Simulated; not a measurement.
Consider the following.

```xyz
2
Lattice="3.6457 0.0000 0.0000 1.8229 3.1573 0.0000 1.8229 -1.0524 2.9942" Properties=species:S:1:pos:R:3 pbc="T T T"
Be     0.0000     0.0000     0.0018
Se     3.6457     0.0000     2.2438
```

No spin polarisation.

The values are results of an electronic-structure code, PBE, PAW, cutoff 420 eV, no SOC, not measurements. k-mesh 11×11×11 (Γ-centred); smearing 0.05 eV (Fermi–Dirac).

Question: What mean in-plane stress (compression positive) does the calculation give?

Answer: +0.8 GPa.

Question: What is the computed smallest direct gap?

Answer: 4.25 eV.

The cells carry an imposed strain or load. Whether these cells are dynamically stable was not tested. The cell was made from BeSe in the zinc blende structure (space group F-43m, No. 216) by this change: biaxial strain −0.42 %, plane normal [111], relaxed out of plane.
